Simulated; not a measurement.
Cell and atoms of molten Si$_{24}$O$_{47}$F$_{2}$: The frame is taken from the liquid, at a set temperature of 3500 K (mean kinetic temperature of the stretch 3385 K), run with the CHGNet potential and a short-range wall. O and F atoms were pushed apart under 1.9 Å during the dynamics, to hinder bonds among them. The volume is set by the preparation, not predicted. It is a model cell: composition and starting density were chosen by hand, and all elements were melted together. The stretch lasted under a few ps.

```
F2O47Si24
1.0
   10.32905     0.00000     0.00000
    0.00000    10.32905     0.00000
    0.00000     0.00000    10.32905
Si O F
24 47 2
Direct
  0.82625   0.38489   0.25893
  0.38578   0.32202   0.04121
  0.60000   0.34559   0.06832
  0.09706   0.04547   0.81752
  0.94178   0.72275   0.01862
  0.81496   0.93037   0.81063
  0.73213   0.52536   0.62767
  0.40170   0.95622   0.73522
  0.15571   0.57712   0.00927
  0.81609   0.93409   0.52289
  0.46504   0.64117   0.65983
  0.58099   0.04701   0.98620
  0.18882   0.10861   0.09745
  0.36262   0.02755   0.44396
  0.75842   0.68749   0.28396
  0.24718   0.60987   0.42022
  0.70324   0.20861   0.47741
  0.58905   0.89881   0.27135
  0.11147   0.38074   0.26607
  0.20655   0.22593   0.61345
  0.31231   0.43127   0.80098
  0.00733   0.75505   0.42809
  0.86399   0.44300   0.86921
  0.21435   0.84092   0.28517
  0.58439   0.19973   0.03604
  0.93318   0.03815   0.83021
  0.28168   0.36428   0.94282
  0.45393   0.06843   0.86115
  0.29632   0.15111   0.49255
  0.95818   0.56245   0.99526
  0.84276   0.71231   0.41957
  0.48627   0.32387   0.18440
  0.15756   0.23314   0.23751
  0.94763   0.33703   0.82398
  0.45188   0.78636   0.74262
  0.77046   0.53906   0.79349
  0.24804   0.91849   0.43801
  0.70521   0.29517   0.61660
  0.68187   0.97394   0.88296
  0.35956   0.63714   0.53478
  0.28931   0.70738   0.28116
  0.56736   0.95570   0.09038
  0.97523   0.45085   0.26968
  0.33313   0.16138   0.04557
  0.67358   0.92422   0.39409
  0.22489   0.97014   0.17272
  0.20403   0.47473   0.35509
  0.87968   0.73003   0.17004
  0.12273   0.74220   0.03406
  0.42061   0.00378   0.59712
  0.76358   0.35014   0.11319
  0.31304   0.28842   0.70127
  0.76206   0.28403   0.34614
  0.59719   0.61419   0.60776
  0.05798   0.81190   0.28820
  0.48887   0.42627   0.97423
  0.10147   0.64925   0.49570
  0.87631   0.80747   0.89887
  0.81010   0.08568   0.50221
  0.25268   0.58830   0.86087
  0.76898   0.87034   0.65873
  0.83996   0.47532   0.54847
  0.13422   0.10698   0.95533
  0.72027   0.51997   0.27765
  0.21833   0.95763   0.75557
  0.09663   0.16346   0.70709
  0.96276   0.87997   0.50834
  0.15554   0.46629   0.12060
  0.61931   0.75943   0.21703
  0.46229   0.94203   0.32729
  0.44436   0.50075   0.74852
  0.07013   0.30438   0.49175
  0.54193   0.13514   0.42861
```

All values below come from PBE, scalar-relativistic without spin-orbit coupling (plane waves to 420 eV, PAW). Sampling: the zone centre alone; Fermi-Dirac width 0.1 eV; no spin polarisation.

Q: What static pressure (without the ions' kinetic part) does the frame have on this sampling and cutoff?

A: -4.52 GPa

Q: What forces act on the atoms?

A: 
```tsv
atom	Fx	Fy	Fz
Si1	-2.03	6.19	-0.88
Si2	0.50	-4.45	4.17
Si3	1.85	1.67	3.46
Si4	0.49	1.00	-2.43
Si5	0.63	0.90	1.62
Si6	-0.43	-0.53	0.67
Si7	-2.75	-0.67	2.61
Si8	-1.58	-1.66	5.22
Si9	-0.57	1.40	-1.40
Si10	-1.98	-0.74	-2.30
Si11	-6.63	1.86	3.07
Si12	-1.59	4.92	-9.15
Si13	4.41	0.72	2.74
Si14	3.39	-4.69	0.83
Si15	0.36	-2.74	-2.64
Si16	0.07	1.06	0.41
Si17	0.26	0.90	3.10
Si18	1.41	0.90	-3.77
Si19	3.52	1.06	-0.93
Si20	-3.07	-2.13	-4.45
Si21	1.20	0.99	1.04
Si22	-2.61	-0.13	-0.48
Si23	0.22	3.78	1.84
Si24	-0.55	5.65	0.47
O25	1.82	-4.25	-3.32
O26	0.24	-1.82	-1.00
O27	-3.27	0.71	-3.58
O28	0.70	-3.38	-1.26
O29	-3.85	5.49	1.16
O30	-0.20	-0.99	-2.56
O31	0.03	-0.38	-1.62
O32	-1.65	1.92	-0.87
O33	-0.91	-1.32	-2.08
O34	1.85	-2.59	-0.25
O35	-0.53	0.24	-0.96
O36	-1.31	0.23	-0.79
O37	-1.09	-1.53	-3.16
O38	-1.68	-1.27	-2.73
O39	1.58	0.77	-0.54
O40	-0.94	-0.80	-1.00
O41	0.26	-2.27	1.82
O42	-0.32	-5.29	9.42
O43	-3.97	-2.06	0.15
O44	0.26	2.26	2.42
O45	4.86	-0.47	2.68
O46	-0.94	-0.59	0.63
O47	1.45	-0.42	0.86
O48	-1.64	-0.40	-1.65
O49	-2.49	-2.70	-0.55
O50	1.61	-0.34	-2.39
O51	-0.84	0.40	-2.15
O52	0.33	4.33	1.70
O53	-1.09	-3.45	2.56
O54	7.33	-1.55	-2.14
O55	0.95	-0.32	1.21
O56	3.97	-0.42	0.51
O57	1.39	0.64	-1.15
O58	0.64	-1.28	1.08
O59	-0.65	2.13	0.07
O60	-2.79	-2.54	1.78
O61	0.43	1.28	2.39
O62	2.91	0.63	-2.29
O63	-2.25	-0.50	0.55
O64	1.97	2.32	-0.03
O65	0.92	-0.26	0.98
O66	0.79	0.14	-1.05
O67	0.67	1.90	1.05
O68	0.92	0.73	-0.77
O69	2.58	-3.39	1.16
O70	-7.18	2.71	2.15
O71	-0.70	1.26	-1.52
F72	2.72	-0.94	1.68
F73	2.63	2.16	0.56
```
(forces in eV/Å)
